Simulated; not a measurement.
Worked example: self-consistent single point of SnO (P4mm, 4 atoms in the cell) in the unnamed code.

Method: PBEsol, PAW files made with PBE (plane waves; the unnamed code).

```yaml
crystal:
  lattice:
    - [3.78100, 0.00000, 0.00000]
    - [0.00000, 3.78100, 0.00000]
    - [0.00000, 0.00000, 4.81580]
  atoms:
    - { symbol: Sn, position: [0.50000, 0.00000, 0.77238] }
    - { symbol: Sn, position: [0.00000, 0.50000, 0.23800] }
    - { symbol: O, position: [0.50000, 0.50000, 0.00000] }
    - { symbol: O, position: [0.00000, 0.00000, 0.00000] }
```

Reference input (self-consistent single point, DFT, PBEsol, plane waves, PAW files made with PBE): basis.ecutwfc = 30.9 Ry; kpoints.mp_grid.grid = 7 7 5; hamiltonian.xc = pbesol; hamiltonian.pseudopotentials = {kind: paw} (the program's default PAW files); scf.occupations.method = fermi_dirac; scf.occupations.width = 0.0015 Ry. This run's input differs from it in these lines:

Unnamed-code input:
```diff
@@ -12,3 +12,3 @@
 basis:
-  ecutwfc: 30.9 Ry
+  ecutwfc: 10.7 Ry
 kpoints:
```

Log, with long lists cut:

```
SCF iter   1: F=—  HF=-12934.931517 eV  |F-HF|=—  |Δ(HF+E_count)|=         —  Δρ=3.14e-1  dr2=4.53e1  ethr=3.10e-3  ⟨swp⟩=5.9  Hψ=2881  notcnv=0
all-band conjugate gradients solve this SCF's bands
preconditioner: auto → Resta (q_TF=auto, 2.492 Å⁻¹)
SCF iter   2: F=—  HF=-12919.663163 eV  |F-HF|=—  |Δ(HF+E_count)|=    1.53e1  Δρ=1.64e-1  dr2=1.06e1  ethr=3.10e-3  ⟨swp⟩=3.0  Hψ=1798  notcnv=0
   [... lines left out ...]
SCF iter   5: F=—  HF=-12915.417696 eV  |F-HF|=—  |Δ(HF+E_count)|=   1.73e-3  Δρ=6.05e-4  dr2=4.01e-4  ethr=2.38e-5  ⟨swp⟩=2.6  Hψ=1172  notcnv=0
SCF iter   6: F=—  HF=-12915.417669 eV  |F-HF|=—  |Δ(HF+E_count)|=   2.64e-5  Δρ=1.40e-4  dr2=1.39e-5  ethr=1.00e-6  ⟨swp⟩=2.0  Hψ=959  notcnv=0
SCF iter   7: F=—  HF=-12915.417380 eV  |F-HF|=—  |Δ(HF+E_count)|=   2.89e-4  Δρ=2.33e-5  dr2=3.50e-7  ethr=3.47e-8  ⟨swp⟩=2.1  Hψ=979  notcnv=0
SCF iter   8: F=-12915.417381 eV  HF=-12915.417381 eV  |F-HF|=1.26e-8  |Δ(HF+E_count)|=   3.49e-7  Δρ=4.34e-6  dr2=1.56e-8  ethr=2.50e-10  ⟨swp⟩=5.5  Hψ=2993  notcnv=0
SCF 1 converged in 8 iterations: F = -12915.417381 eV  dr2 = 1.56e-8
Free energy (F): -12915.417381 eV
Internal energy: -12915.417381 eV  (E = F + TS)
E sigma→0 (E₀):  -12915.417381 eV
Fermi energy:    10.527645 eV
--- Forces (eV/Å), atoms counted from 1 ---
  atom   1  Sn     0.00000000     0.00000000    -3.48492858
  atom   2  Sn    -0.00000000     0.00000000     3.81149379
  atom   3  O      0.00000000     0.00000000    -0.16332925
  atom   4  O      0.00000000     0.00000000    -0.16332925
--- Stress (GPa, compression-positive) ---
       15.941893       0.000000       0.000000
        0.000000      15.941893       0.000000
        0.000000       0.000000      17.726843
  P = ⅓ Tr σ = 16.5369 GPa (165.369 kbar)
  The stress holds the Pulay correction. Without it, at fixed plane waves, as pw.x and ABINIT print it: P = -769.0119 GPa
```

The run converged in 8 iterations. Against the reference run the free energy goes up by 26.5 eV/atom, the pressure goes from 3.32 to 16.54 GPa, the largest force goes from 0.984 to 3.811 eV/Å and the gap on the mesh goes from 0.351 to 0.638 eV.

The starting cell has typed, rounded lattice constants, without a prior relaxation at this level. Its lattice was rescaled by up to half a per cent. One atom was moved a little off its site on purpose. At the reference cutoff the largest force in this geometry is 0.984 eV/Å; the rise to 3.811 eV/Å is an error of the low cutoff. The unnamed code's pressure includes its estimate of the finite-basis (Pulay) stress. Without the estimate this run gives -769.01 GPa. The cutoff lies below the one recommended for these files.
